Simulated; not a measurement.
**Worked sum: surface energy of the Os(1 0 -1 0) slab, the mean of its two faces**

Consider the surface energy of the Os(1 0 -1 0) slab, the mean of its two faces. Reaction: 10 Os (hcp) → cell A.

A: a slab of Os (hcp, P6₃/mmc) cut along (1 0 -1 0), 10 atoms, rectangular cell of 2.75 × 4.35 Å (12.0 Å²), symmetry Pmmn, 10.1 Å thick under 16 Å of vacuum, in-plane vectors held at the crystal's; planes from bottom to top: Os × 10; all atoms within 0.5 Å of the crystal's sites, so no reconstruction; spin state with PBE: run without spin.

Method: PAW, neutral cells at 0 K with nuclei at rest, on structures from PBE. The program runs with its default PAW set. Other levels take these structures. The lattices are those relaxed with PBE, so at other levels the solids can be strained. A dispersion term (D3(BJ), or D4 for r2SCAN) was computed beside these levels and is taken off wherever the name lacks it. Spin-orbit coupling is left out.

Total energies of the cells in eV, at zero smearing width. They compare only within one column; the weights balance every element.

```
cell                  atoms  weight         r2SCAN
--------------------  -----  ------  -------------
A: Os(1 0 -1 0) slab     10      +1  -113970.74296
Os (hcp)                  2      −5   -22795.25032
```

r2SCAN: (-113970.74296) − 5 × (-22795.25032) = 5.5086 eV; dividing by 2 × 11.974 Å² and converting at 16.022 J/m² per eV/Å² gives 3.69 J/m².
